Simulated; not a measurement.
F interstitial started as a split pair with F in rock-salt LiF (start: split with F along <110>; 64-site cell, 2×2×2 shifted sampling). Method: PBE, PAW (plane waves to 420 eV). Total energies of the localised charge states, counted from that of charge +1, and their image corrections (point charge with alignment); the host's valence-band maximum lies at 0.763 eV on the cells' energy zero and its gap is 8.83 eV.

| charge | moment (μB) | E − E(first) (eV) | correction (eV) |
|---|---|---|---|
| +1 | not spin-polarised | 0.000 | 0.382 |
| 0 | 1.0 | 1.320 | 0.000 |
| −1 | not spin-polarised | 4.030 | 0.035 |

Derive the transition levels above the valence-band maximum and say which of them are thermodynamic.

A level is the Fermi energy at which two charges have equal formation energy: ε(q/q′) = [E(q′) + corr(q′) − E(q) − corr(q)] / (q − q′) − E_VBM.
ε(+1/0) = [(1.320 + 0.000) − (0.000 + 0.382)] / 1 − 0.763 = 0.17 eV
ε(0/−1) = [(4.030 + 0.035) − (1.320 + 0.000)] / 1 − 0.763 = 1.98 eV
Thermodynamic levels at least 0.1 eV inside the gap: (+1/0) at 0.17 eV; (0/−1) at 1.98 eV. They hold to tenths of an eV in this cell. Only the charges listed were compared. The geometries come from one start.
